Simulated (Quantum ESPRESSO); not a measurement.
## A self-consistent single point of SnClF (Pnma, 12 atoms in the cell) with Quantum ESPRESSO

Method of the run: PBEsol, GBRV 1.5 ultrasoft (PBESOL) pseudopotentials (plane waves; Quantum ESPRESSO).

Input:

```fortran
&control
 calculation = 'scf'
 prefix = 'SnClF'
 outdir = './work'
 pseudo_dir = './'
 tprnfor = .true.
 tstress = .true.
/
&system
 ibrav = 0
 celldm(1) = 11.5324713050
 nat = 12
 ntyp = 3
 ecutwfc = 40
 ecutrho = 200
 occupations = 'smearing'
 smearing = 'marzari-vanderbilt'
 degauss = 0.0073499
/
&electrons
 conv_thr = 1.0d-9
 mixing_beta = 0.3
/
ATOMIC_SPECIES
F     18.9984  f_pbesol_v1.4.uspp.F.UPF
Cl    35.4500  cl_pbesol_v1.4.uspp.F.UPF
Sn   118.7100  sn_pbesol_v1.4.uspp.F.UPF
ATOMIC_POSITIONS crystal
F     0.4027000000    0.2500000000    0.5195000000
F     0.0973000000    0.7500000000    0.0195000000
F     0.9027000000    0.2500000000    0.9805000000
F     0.5973000000    0.7500000000    0.4805000000
Cl    0.3947000000    0.2500000000    0.8638000000
Cl    0.1053000000    0.7500000000    0.3638000000
Cl    0.8947000000    0.2500000000    0.6362000000
Cl    0.6053000000    0.7500000000    0.1362000000
Sn    0.2122000000    0.2500000000    0.0861000000
Sn    0.2878000000    0.7500000000    0.5861000000
Sn    0.7122000000    0.2500000000    0.4139000000
Sn    0.7878000000    0.7500000000    0.9139000000
K_POINTS automatic
3 3 2  0 0 0
CELL_PARAMETERS alat
   1.0000000000     0.0000000000     0.0000000000
   0.0000000000     0.7125367520     0.0000000000
   0.0000000000     0.0000000000     1.6545870277
```

The program printed (abridged):

```
     Message from routine setup:
     using ibrav=0 with symmetry is DISCOURAGED, use correct ibrav instead
     G-vector sticks info
     --------------------
     sticks:   dense  smooth     PW     G-vecs:    dense   smooth      PW
     Sum        1503    1211    333                86371    61839    9085

     bravais-lattice index     =            0
     lattice parameter (alat)  =      11.5325  a.u.
     unit-cell volume          =    1808.2731 (a.u.)^3
     number of atoms/cell      =           12
     number of atomic types    =            3
     number of electrons       =       112.00
     number of Kohn-Sham states=           67
     kinetic-energy cutoff     =      40.0000  Ry
     charge density cutoff     =     200.0000  Ry
     scf convergence threshold =      1.0E-09
     mixing beta               =       0.3000
     number of iterations used =            8  plain     mixing
     Exchange-correlation= SLA  PW   PSX  PSC
                           (   1   4  10   8   0   0   0)

     crystal axes: (cart. coord. in units of alat)
               a(1) = (   1.000000   0.000000   0.000000 )
               a(2) = (   0.000000   0.712537   0.000000 )
               a(3) = (   0.000000   0.000000   1.654587 )

     reciprocal axes: (cart. coord. in units 2 pi/alat)
               b(1) = (  1.000000  0.000000  0.000000 )
               b(2) = (  0.000000  1.403436  0.000000 )
               b(3) = (  0.000000  0.000000  0.604380 )

     ./f_pbesol_v1.4.uspp.F.UPF
     Pseudo is Ultrasoft, Zval =  7.0
     Using radial grid of  799 points,  4 beta functions with:
     Q(r) pseudized with  8 coefficients,  rinner =    0.950   0.950   0.950

     ./cl_pbesol_v1.4.uspp.F.UPF
     Pseudo is Ultrasoft + core correction, Zval =  7.0
     Using radial grid of  909 points,  6 beta functions with:
     Q(r) pseudized with  8 coefficients,  rinner =    1.300   1.300   1.300
   [... lines left out ...]
        11        Sn     tau(  11) = (   0.7122000   0.1781342   0.6848336  )
        12        Sn     tau(  12) = (   0.7878000   0.5344026   1.5121271  )

     number of k points=     8  Marzari-Vanderbilt smearing, width (Ry)=  0.0073
                       cart. coord. in units 2pi/alat
        k(    1) = (   0.0000000   0.0000000   0.0000000), wk =   0.1111111
        k(    2) = (   0.0000000   0.0000000  -0.3021902), wk =   0.1111111
        k(    3) = (   0.0000000   0.4678121   0.0000000), wk =   0.2222222
        k(    4) = (   0.0000000   0.4678121  -0.3021902), wk =   0.2222222
        k(    5) = (   0.3333333   0.0000000   0.0000000), wk =   0.2222222
        k(    6) = (   0.3333333   0.0000000  -0.3021902), wk =   0.2222222
        k(    7) = (   0.3333333   0.4678121   0.0000000), wk =   0.4444444
        k(    8) = (   0.3333333   0.4678121  -0.3021902), wk =   0.4444444

     Dense  grid:    86371 G-vectors     FFT dimensions: (  54,  40,  90)

     Smooth grid:    61839 G-vectors     FFT dimensions: (  48,  36,  80)

     Initial potential from superposition of free atoms

     starting charge     107.9998, renormalised to     112.0000

     negative rho (up, down):  6.387E-02 0.000E+00
     Self-consistent Calculation

     iteration #  1     ecut=    40.00 Ry     beta= 0.30
     Davidson diagonalization with overlap
     ethr =  1.00E-02,  avg # of iterations =  3.0

     negative rho (up, down):  6.318E-02 0.000E+00

     total energy              =    -963.25589006 Ry
     estimated scf accuracy    <       1.38850868 Ry

     iteration #  2     ecut=    40.00 Ry     beta= 0.30
     Davidson diagonalization with overlap
     ethr =  1.24E-03,  avg # of iterations =  2.0

     negative rho (up, down):  6.117E-02 0.000E+00

     total energy              =    -963.21709855 Ry
     estimated scf accuracy    <       0.31400985 Ry

     iteration #  3     ecut=    40.00 Ry     beta= 0.30
     Davidson diagonalization with overlap
     ethr =  2.80E-04,  avg # of iterations =  2.0

     negative rho (up, down):  6.020E-02 0.000E+00

     total energy              =    -963.30107450 Ry
     estimated scf accuracy    <       0.02171825 Ry

   [... 9 blocks of this kind left out ...]

     iteration # 13     ecut=    40.00 Ry     beta= 0.30
     Davidson diagonalization with overlap
     ethr =  1.45E-12,  avg # of iterations =  4.2

     negative rho (up, down):  5.929E-02 0.000E+00

     total energy              =    -963.30266093 Ry
     estimated scf accuracy    <          2.9E-09 Ry

     iteration # 14     ecut=    40.00 Ry     beta= 0.30
     Davidson diagonalization with overlap
     ethr =  1.45E-12,  avg # of iterations =  2.0

     negative rho (up, down):  5.929E-02 0.000E+00
     End of self-consistent calculation

          k = 0.0000 0.0000 0.0000 (  7705 PWs)   bands (ev):

   -18.8007 -18.7998 -18.2343 -18.2341 -15.8124 -15.8118 -15.8052 -15.8046
   -15.7816 -15.7773 -15.7689 -15.7683 -15.7352 -15.7351 -15.7213 -15.7202
   -15.7174 -15.7144 -15.7013 -15.6998 -15.6447 -15.6442 -15.4286 -15.4282
    -9.6582  -9.5306  -9.3800  -9.2507  -2.8673  -2.5844  -1.6398  -1.6094
    -0.8402  -0.7756  -0.5710  -0.3090  -0.0806   0.0143   0.5514   0.5638
     0.7254   0.8825   1.1714   1.4992   1.6457   1.8878   2.4094   2.5185
     2.6095   2.6405   2.8265   3.0409   3.0899   3.7902   4.0468   4.2431
     8.0949   8.6445   8.8802   9.3686   9.4694   9.6976   9.9016   9.9930
    10.0057  10.1050  10.1163

          k = 0.0000 0.0000-0.3022 (  7746 PWs)   bands (ev):

   -18.8002 -18.8002 -18.2342 -18.2342 -15.8121 -15.8121 -15.8049 -15.8049
   -15.7794 -15.7794 -15.7686 -15.7686 -15.7352 -15.7352 -15.7207 -15.7207
   -15.7160 -15.7160 -15.7004 -15.7004 -15.6444 -15.6444 -15.4284 -15.4284
    -9.6095  -9.6095  -9.3001  -9.3001  -2.7358  -2.7358  -1.6247  -1.6247
    -0.8085  -0.8085  -0.3823  -0.3823  -0.0916  -0.0916   0.5574   0.5574
     0.7595   0.7595   1.2464   1.2464   1.9281   1.9281   2.4838   2.4838
     2.7541   2.7541   2.9603   2.9603   3.2011   3.2011   4.1440   4.1440
     8.6272   8.6272   9.1128   9.1128   9.5240   9.5240   9.7288   9.7288
     9.9082   9.9082  10.4336

   [... 6 blocks of this kind left out ...]

     the Fermi energy is     5.9555 ev

!    total energy              =    -963.30266094 Ry
     estimated scf accuracy    <          4.4E-10 Ry
     smearing contrib. (-TS)   =       0.00000000 Ry
     internal energy E=F+TS    =    -963.30266094 Ry

     The total energy is F=E-TS. E is the sum of the following terms:
     one-electron contribution =    -488.25279286 Ry
     hartree contribution      =     307.28027221 Ry
     xc contribution           =    -244.32295097 Ry
     ewald contribution        =    -538.00718932 Ry

     convergence has been achieved in  14 iterations

     negative rho (up, down):  5.929E-02 0.000E+00

     Forces acting on atoms (cartesian axes, Ry/au):

     atom    1 type  1   force =    -0.01400817    0.00000000    0.00743055
     atom    2 type  1   force =     0.01400817    0.00000000    0.00743055
     atom    3 type  1   force =    -0.01400817    0.00000000   -0.00743055
     atom    4 type  1   force =     0.01400817    0.00000000   -0.00743055
     atom    5 type  2   force =     0.00640111   -0.00000000   -0.00612285
     atom    6 type  2   force =    -0.00640111    0.00000000   -0.00612285
     atom    7 type  2   force =     0.00640111    0.00000000    0.00612285
     atom    8 type  2   force =    -0.00640111    0.00000000    0.00612285
     atom    9 type  3   force =     0.00836935    0.00000000    0.00960139
     atom   10 type  3   force =    -0.00836935    0.00000000    0.00960139
     atom   11 type  3   force =     0.00836935   -0.00000000   -0.00960139
     atom   12 type  3   force =    -0.00836935   -0.00000000   -0.00960139

     Total force =     0.044368     Total SCF correction =     0.000067

     negative rho (up, down):  5.929E-02 0.000E+00
          total   stress  (Ry/bohr**3)                   (kbar)     P=        5.97
   0.00007120   0.00000000   0.00000000           10.47        0.00        0.00
   0.00000000  -0.00000598   0.00000000            0.00       -0.88        0.00
   0.00000000   0.00000000   0.00005653            0.00        0.00        8.32

   JOB DONE.
```

The run converged in 14 iterations.

The starting cell comes from a database of published, mostly measured structures (it also holds non-ambient and calculated ones), without a prior relaxation at this level. Its lattice was rescaled by a random factor within 2.5 % of one.

Cost on one core of a shared machine: roughly 90 s.
